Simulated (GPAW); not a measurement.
Worked example: self-consistent single point of MnCrB2 (Amm2, 4 atoms in the cell) in GPAW.

Level of theory: PBEsol, GPAW PAW datasets PBEsol (made by gpaw-setup) (plane waves; GPAW).

The change in words: lattice scaled by 0.98. Reference geometry:
```
MnCrB2
1.0
    2.93119     0.00000     0.00000
    0.00000     1.48429     3.87414
    0.00000    -1.48429     3.87414
Mn Cr B
1 1 2
Direct
  0.00000   0.14456   0.14456
  0.50000   0.85707   0.85707
  0.50000   0.56624   0.56624
  0.00000   0.43213   0.43213
```
Moments meant for the start (each program seeds them in its own way; μB, in the order of the atoms Mn Cr B B): 4.0 3.0 0.0 0.0.

Reference input (self-consistent single point, DFT PBEsol, plane waves, GPAW PAW datasets PBEsol (made by gpaw-setup)): spinpol = true; mode = pw; ecut = 950 eV; xc = PBEsol; kpts = 7 7 7; mesh shift (steps) = 0 0 0; occupations.name = methfessel-paxton; occupations.width = 0.1 eV; occupations.order = 0; nbands = -10; convergence.density = 1e-05 e/electron; symmetry.symmorphic = false. This run's input differs from it in these lines:

```diff
@@ -5,5 +5,5 @@
 atoms = Atoms(['Mn', 'Cr', 'B', 'B'],
-              cell=[[2.931190, 0.000000, 0.000000],
-                    [0.000000, 1.484290, 3.874145],
-                    [0.000000, -1.484290, 3.874145]],
+              cell=[[2.872566, 0.000000, 0.000000],
+                    [0.000000, 1.454604, 3.796662],
+                    [0.000000, -1.454604, 3.796662]],
               scaled_positions=[[0.000000, 0.144560, 0.144560],
```

Output, abridged:

```
     iter     time        total  log10-change:  magmom
                         energy   eigst   dens
iter:   1 --:--:--   -36.587387                   +7.0031
iter:   2 --:--:--   -37.030050   -0.97  -1.22    +4.4391
iter:   3 --:--:--   -36.662248   -1.63  -1.29    +2.5728
iter:   4 --:--:--   -36.636130   -2.23  -1.59    +2.1102
iter:   5 --:--:--   -36.658059   -2.85  -1.77    +1.9823
iter:   6 --:--:--   -36.724615   -2.15  -1.82    +1.8457
iter:   7 --:--:--   -36.719897   -2.88  -2.35    +1.7824
iter:   8 --:--:--   -36.717058c  -3.15  -2.44    +1.7561
iter:   9 --:--:--   -36.717229c  -3.81  -2.79    +1.7166
   [... lines left out ...]
iter:  11 --:--:--   -36.717457c  -4.42  -3.04    +1.6262
iter:  12 --:--:--   -36.717448c  -5.52  -3.48    +1.6288
iter:  13 --:--:--   -36.717445c  -6.09  -3.53    +1.6289
iter:  14 --:--:--   -36.717437c  -6.11  -3.56    +1.6283
iter:  15 --:--:--   -36.717433c  -7.03  -3.97    +1.6284
iter:  16 --:--:--   -36.717433c  -7.49c -4.05    +1.6283
iter:  17 --:--:--   -36.717430c  -7.08  -4.13    +1.6283
iter:  18 --:--:--   -36.717430c  -8.32c -4.62    +1.6281
iter:  19 --:--:--   -36.717430c  -7.86c -4.67    +1.6280
iter:  20 --:--:--   -36.717430c  -8.88c -4.94    +1.6279
iter:  21 --:--:--   -36.717430c  -8.95c -5.11c   +1.6277
Converged after 21 iterations.

Dipole moment: (0.000000, -0.000000, 0.943894) |e|*Ang

Total magnetic moment: (0.000000, 0.000000, 1.627683)
Local magnetic moments:
   0 Mn ( 0.000000,  0.000000,  1.389858)
   1 Cr ( 0.000000,  0.000000,  0.261581)
   2 B  ( 0.000000,  0.000000, -0.014161)
   3 B  ( 0.000000,  0.000000, -0.009484)

Energy contributions relative to reference atoms: (reference = -61368.151482)

Kinetic:         +5.617823
Potential:       -7.372556
External:        +0.000000
XC:             -35.452631
Entropy (-ST):   -0.015339
Local:           +0.497603
SIC:             +0.000000
--------------------------
Free energy:    -36.725099
Extrapolated:   -36.717430

Spin contamination: 0.068661 electrons
Showing only first 2 kpts
                      Up                     Down
   [... lines left out ...]
Fermi level: 12.34698
No gap
   [... lines left out ...]
Energy (eV): -36.71743

Forces in eV/Ang:
  0 Mn    0.00000    0.00000   -0.28645
  1 Cr    0.00000    0.00000   -0.33425
  2 B     0.00000    0.00000    0.44851
  3 B     0.00000    0.00000    0.17209

Stress tensor:
    -0.070130     0.000000     0.000000
     0.000000    -0.047821    -0.000000
     0.000000    -0.000000    -0.052646
Stress (GPa, Voigt): [-11.236   -7.6618  -8.4348  -0.       0.       0.    ]
```

The run converged in 21 iterations. GPAW prints stress with tension positive. Against the reference run the free energy hardly moves (within 1 meV/atom), the largest force goes from 0.340 to 0.449 eV/Å and the size of the net moment goes from 0.49 to 0.41 μB/atom.

At such cutoffs GPAW's stress carries a finite-basis (Pulay) error, which enters relaxed cells too; its log prints stress with tension positive.

The starting cell comes from a database of computed structures (which also holds hypothetical and non-ambient phases and stackings), without a prior relaxation at this level. For this run, on top of that: lattice scaled by 0.98. The Mn and Cr moments were started parallel; an antiparallel order of the two is also possible and was not tried here, so this need not be the magnetic ground state.

Cost on one core of a shared machine: roughly 4 min.
